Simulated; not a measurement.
Time series of an NVE run of composition Si15Sb, cell Si60Sb4, brought to this temperature after a much hotter stage [in the run: it was liquid; density 2.80 g/cm³]. Computed with PBE (plane waves, PAW). Free energies are counted from the first row's. On the run's last frame a denser k-mesh moved the forces by 0.104 eV/Å rms, the static pressure by 0.14 GPa and the free energy by 7 meV/atom, which is about how far such values are converged.

| t (fs) | F − F0 (eV) | E_kin (eV) | P (GPa) |
|---|---|---|---|
| 0.0 | 0.000 | 13.206 | -0.01 |
| 102.0 | -0.093 | 13.300 | 1.50 |
| 204.0 | -1.928 | 15.130 | 0.41 |
| 306.0 | 0.155 | 13.056 | 0.94 |
| 408.0 | 1.183 | 12.027 | -0.41 |
| 510.0 | -2.892 | 16.094 | -0.04 |
| 612.0 | -1.496 | 14.704 | -0.93 |
| 714.0 | -1.815 | 15.017 | -0.19 |
| 816.0 | -1.133 | 14.344 | -0.04 |
| 918.0 | -1.672 | 14.883 | -1.54 |
| 1020.0 | -3.338 | 16.542 | 0.72 |
| 1122.0 | 0.546 | 12.668 | 1.01 |
| 1224.0 | -2.641 | 15.839 | -0.37 |
| 1326.0 | -2.484 | 15.690 | 0.24 |
| 1428.0 | -0.598 | 13.805 | 0.28 |
| 1530.0 | -0.711 | 13.919 | -0.02 |
| 1632.0 | -0.383 | 13.595 | -0.57 |
| 1734.0 | -0.427 | 13.633 | -0.17 |
| 1836.0 | 0.079 | 13.135 | 0.17 |
| 1938.0 | -0.933 | 14.138 | 0.34 |
| 2040.0 | -1.154 | 14.362 | 0.09 |
| 2142.0 | 0.364 | 12.849 | 0.76 |
| 2244.0 | -0.891 | 14.105 | -0.73 |
| 2346.0 | -1.858 | 15.057 | -0.43 |
| 2448.0 | 0.765 | 12.439 | -0.45 |
| 2550.0 | -1.775 | 14.973 | -1.00 |
| 2652.0 | -0.612 | 13.817 | -1.21 |
| 2754.0 | 0.690 | 12.518 | -0.35 |
| 2856.0 | -0.172 | 13.382 | -0.01 |
| 2958.0 | 0.073 | 13.134 | 0.12 |
| 3060.0 | -0.715 | 13.920 | 0.84 |
| 3162.0 | -0.322 | 13.530 | 0.53 |
| 3264.0 | -1.008 | 14.219 | -0.44 |
| 3366.0 | -1.526 | 14.729 | -0.67 |
| 3468.0 | -2.806 | 16.006 | 0.79 |
| 3570.0 | -1.747 | 14.952 | 0.05 |
| 3672.0 | -2.159 | 15.361 | 0.39 |
| 3774.0 | 0.312 | 12.896 | 0.47 |
| 3876.0 | 0.679 | 12.532 | 0.43 |
| 3978.0 | -0.116 | 13.321 | 0.78 |
| 4080.0 | 0.507 | 12.707 | -0.57 |
| 4182.0 | -0.483 | 13.689 | 0.16 |
| 4284.0 | -0.083 | 13.292 | -0.25 |
| 4386.0 | 0.601 | 12.614 | 1.13 |
| 4488.0 | -0.182 | 13.393 | 0.13 |
| 4590.0 | -2.362 | 15.564 | -0.71 |
| 4692.0 | -1.805 | 15.010 | -1.50 |
| 4794.0 | -0.969 | 14.172 | 1.95 |
| 4896.0 | -1.149 | 14.352 | 1.11 |
| 4998.0 | -1.864 | 15.074 | 1.10 |
| 5100.0 | -1.303 | 14.505 | 0.56 |
| 5202.0 | -2.206 | 15.403 | -0.19 |
| 5304.0 | -0.995 | 14.206 | 0.36 |
| 5406.0 | 0.261 | 12.947 | 0.50 |
| 5508.0 | 2.204 | 11.010 | 0.67 |
| 5610.0 | -0.956 | 14.162 | -1.25 |
| 5712.0 | -1.641 | 14.847 | -1.78 |
| 5814.0 | -1.333 | 14.541 | 0.56 |
| 5916.0 | 0.603 | 12.608 | 0.49 |
| 6018.0 | -0.635 | 13.843 | 0.41 |
| 6120.0 | -0.732 | 13.943 | -0.26 |
| 6222.0 | -2.481 | 15.684 | -0.20 |
| 6324.0 | -1.462 | 14.667 | -0.21 |
| 6426.0 | -0.736 | 13.946 | -0.19 |
| 6528.0 | -0.907 | 14.114 | -0.96 |
| 6630.0 | -2.230 | 15.431 | -0.77 |
| 6732.0 | -0.340 | 13.544 | 0.74 |
| 6834.0 | 0.112 | 13.098 | 0.42 |

### Question
Estimate the mean temperature and pressure of the run and judge its energy conservation.

### Answer
With 3N − 3 = 189 degrees of freedom, T = 2⟨E_kin⟩/((3N − 3)k_B) = 1755 ± 12 K over all steps; mean pressure -0.01 ± 0.10 GPa; F + E_kin drifts by 0.00 meV/atom per ps, negligible against the kinetic energy.
